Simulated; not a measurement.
Take CsI in the CsCl type structure (space group Pm-3m, No. 221; a = 4.6669 Å) as the base. Axes: x, y, z lie along the cube axes.

Computed with DFT with PBE, PAW potentials and a 420 eV plane-wave cutoff, scalar-relativistic without spin-orbit coupling.

Modification: a free-standing slab of 4 layers (8 atoms, 2 a layer) is cut normal to [110], with 15 Å of vacuum and the in-plane cell held at bulk.

Problem. What happens to the gap character?

Solution. The gap character comes out as direct at Γ.

Problem. Estimate the effect on the change of the spacing d12 from its bulk value of 3.300 Å.

Solution. The change of the spacing d12 from its bulk value of 3.300 Å amounts to -2.1 %.

Problem. How does this affect the excess energy per area of both faces?

Solution. The excess energy per area of both faces (slab less bulk energy over the cell's area: twice a surface energy) is 0.21 J/m².

Slab and bulk use different k-meshes, which limits the precision of the excess energy. With I present, leaving out spin-orbit coupling can change the band edges. Whether these cells are dynamically stable was not tested. k-point labels follow each cell's own Brillouin zone.
